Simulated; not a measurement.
A structure of Be 2H with hex-I1-pair stacking, 10 layers off equilibrium:

```xyz
10
Lattice="2.2629 0.0000 0.0000 -1.1314 1.9597 0.0000 0.0000 0.0000 17.8307" Properties=species:S:1:pos:R:3 pbc="T T T"
Be     0.0000     0.0000     0.0000
Be     0.0000     1.3065     1.7831
Be     0.0000     0.0000     3.5661
Be     0.0000     1.3065     5.3492
Be     0.0000     0.0000     7.1323
Be     0.0000     2.6129     8.9153
Be     0.0000     0.0000    10.6984
Be     0.0000     2.6129    12.4815
Be     0.0000     0.0000    14.2645
Be     0.0000     2.6129    16.0476
```

Calculation: PBE (plane waves to 420 eV, PAW). Scalar-relativistic, without spin–orbit coupling. Its k-point mesh 21×21×2, Fermi–Dirac width 0.05 eV.

Question: What forces act on the atoms (eV/Å, in the order given), and what is the pressure?

Answer: 
```
atom     Fx     Fy      Fz
----  -----  -----  ------
Be1   0.000  0.000   0.003
Be2   0.000  0.000   0.110
Be3   0.000  0.000   0.000
Be4   0.000  0.000  -0.110
Be5   0.000  0.000  -0.003
Be6   0.000  0.000   0.113
Be7   0.000  0.000  -0.017
Be8   0.000  0.000   0.000
Be9   0.000  0.000   0.017
Be10  0.000  0.000  -0.113
```

Pressure: -0.03 GPa.
